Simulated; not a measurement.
Consider Nb in the bcc (W type) structure (space group Im-3m, No. 229; a = 3.271 Å).

One thing is altered: Ni takes the place of Nb on all its sites, then cell and atoms are relaxed.

Levels (PAW, earlier PAW set): PBEsol (420 eV, no spin-orbit coupling); r2SCAN (500 eV, no SOC).

The geometry is relaxed with PBEsol.

PBEsol largest site moment: 0.55 μB
PBEsol pressure: 0.0 GPa
PBEsol magnetic state: ferromagnetic

With r2SCAN at the same geometry, the largest site moment goes up by 0.14 μB (0.55 μB → 0.69 μB); the pressure goes from zero to 2.8 GPa; the magnetic state stays ferromagnetic.

The magnetic state is the one reached from the starting moments; the real material's order can differ, and small cells can't hold many antiferromagnetic ones. Single points use the geometry relaxed with PBEsol. Their cutoffs differ, which shifts pressures a little. Whether these cells are dynamically stable was not tested. For Ni in this form, whether it has been made was not checked. The Ni moment was started at 2.0 μB and shrank in the relaxation, but did not vanish. Spin-polarised in the final run: PBEsol Ni and r2SCAN Ni; the other runs are not. This is not the structure that Ni has at room temperature and ambient pressure.
